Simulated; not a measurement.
rock salt PbS, (001) cell, strained to PbS -3.0% (held in plane at the lattice of PbS strained by -3 %): strain -2.98 and -2.98 % in plane, +0.82 % along the normal after relaxing.

```
CELL_PARAMETERS angstrom
      4.12191     0.00000     0.00000
      0.00000     4.12191     0.00000
      0.00000     0.00000     6.05712
ATOMIC_POSITIONS crystal
  Pb 0.00000 0.00000 0.00000
  S  0.50000 0.50000 0.00000
  Pb 0.50000 0.50000 0.50000
  S  0.00000 0.00000 0.50000
```

Levels used, each named beside its values: PBE (plane waves to 420 eV, PAW); PBE with spin-orbit coupling (plane waves to 420 eV, PAW); HSE06 (plane waves to 420 eV, PAW); HSE06 with spin-orbit coupling (plane waves to 420 eV, PAW). Geometries and values that name no level are of the first. Values not marked SOC have no spin–orbit coupling. Its k-point mesh 8×8×5, Fermi–Dirac width 0.01 eV. HSE06 ran on meshes of its own (5×5×3, 4×4×3); its edges and gaps are taken over the mesh and over extra points off it, mostly where PBE has its edges.

All levels ran on one geometry.

```csv
level,mesh,gap (eV),valence edge over the mean potential (eV),conduction edge (eV)
PBE,8×8×5,0.27,4.25,4.52
HSE06,5×5×3,(withheld),(withheld),(withheld)
PBE+SOC,8×8×5,0.18,4.05,4.23
HSE06+SOC,4×4×3,(withheld),(withheld),(withheld)
```

### Question
What belongs in the gaps?

### Answer

- HSE06, gap (eV): 0.67
- HSE06, valence edge over the mean potential (eV): 3.98
- HSE06, conduction edge (eV): 4.65
- HSE06+SOC, gap (eV): 0.19
- HSE06+SOC, valence edge over the mean potential (eV): 3.98
- HSE06+SOC, conduction edge (eV): 4.16
